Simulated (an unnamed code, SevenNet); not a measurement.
## Ladder of methods for the enthalpy of formation of antifluorite Be₂C

Reference value: -0.314 eV/atom (measured, 298 K, copied from a table, unchecked, no zero-point or thermal correction, sources range from -0.404 to -0.314; as tabulated in Wang et al. (2021), doi:10.1038/s41598-021-94550-5).

Problem. What do SevenNet-l3i5, LDA, PBE, PBEsol, PBE-D3(BJ), PBE-D4, rVV10, HSE06, PBE0 give, and how far is each from the reference?

Solution. 
```
level (code)              value (eV/atom)  difference (eV/atom)
------------------------  ---------------  --------------------
SevenNet-l3i5 (SevenNet)           -0.265                +0.049
LDA (unnamed code)                       -0.301                +0.013
PBE (unnamed code)                       -0.233                +0.081
PBEsol (unnamed code)                    -0.259                +0.055
PBE-D3(BJ) (unnamed code)                -0.260                +0.054
PBE-D4 (unnamed code)                    -0.266                +0.048
rVV10 (unnamed code)                     -0.198                +0.116
HSE06 (unnamed code)                     -0.299                +0.015
PBE0 (unnamed code)                      -0.294                +0.020
```

Nearest, and too close to rank with a margin of 0.090 eV/atom (twice that across the reference) picked here for doubts on the reference and the settings, and for temperature and zero-point motion: LDA (+0.013 eV/atom), HSE06 (+0.015 eV/atom), PBE0 (+0.020 eV/atom), PBE-D4 (+0.048 eV/atom), SevenNet-l3i5 (+0.049 eV/atom), PBE-D3(BJ) (+0.054 eV/atom), PBEsol (+0.055 eV/atom), PBE (+0.081 eV/atom). rVV10 (+0.116 eV/atom) misses by most.

The measured value isn't corrected to a static lattice, so vibrations enter the comparison.  HSE06: hybrids on metals are sensitive to the k mesh and can open a false gap. Each level is taken at its own relaxed cell. The unnamed code's density-functional and Hartree–Fock values are scalar-relativistic unless marked +SOC, with PAW data made under PBE.

Machine-learned potentials (SevenNet-l3i5) are trained on DFT data, which may include these solids.

Differences are worked out from the printed values.

The unnamed code is a first-principles code.
